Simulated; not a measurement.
Results of LDA (PAW) for CsCl-type AlPd (cell taken from a computed entry).

Numerical settings: plane-wave cutoff 520 eV, 18×18×18 k mesh, Fermi–Dirac smearing 0.05 eV, scalar-relativistic PAW data made under PBE.

Computed at the level's own relaxed cell.

Q: Give the computed lattice constant a and bulk modulus.

A: 
lattice constant a: 3.016 Å
bulk modulus: 183 GPa

The run finds no gap.

Note: the relaxation could not lower the start's symmetry, so the cell can be a saddle point above a distorted one; the bulk modulus is −V dP/dV from two relaxed cells at ±2 % in volume.

Computing time: very roughly 28 core-seconds.

The program is an electronic-structure code.
